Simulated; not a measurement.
GaAs under load (space group R3m), the program with r2SCAN with spin-orbit coupling, rigid bands. Condition of this run: biaxial stress in (111) of 3.6 GPa (compression positive) (the target of the relaxation). Band gap 1.01 eV, N_c = 5.12e17 cm⁻³ and N_v = 4.04e18 cm⁻³ at 300 K, direction-averaged conductivity masses of 0.0756 mₑ (electrons) and 0.272 mₑ (holes). Take k_BT = 0.02585 eV.

Q: Find the intrinsic carrier density and the intrinsic Fermi level.

A: n_i = √(N_c N_v) exp(−E_g/2k_BT) = 1.44e18 × exp(−1.01/(2 × 0.02585)) = 4.7e9 cm⁻³. The level lies (k_BT/2) ln(N_v/N_c) = 27 meV from mid-gap (positive towards the conduction band). Each 0.1 eV added to the gap lowers n_i by a factor of 6.9.

Q: What thermal injection velocity √(2k_BT/πm) limits a ballistic channel?

A: 1.96e7 cm/s for electrons and 1.03e7 cm/s for holes, a ratio of √(m_h/m_e) = 1.90, for dilute carriers and the direction-averaged masses. Under this load holes are much heavier along [111] than in the (111) plane, so their actual limit depends on the channel's direction.

Rigid bands with the computed gap; masses take one relaxation time for all states. Geometry: cell and atoms relaxed with PBEsol.
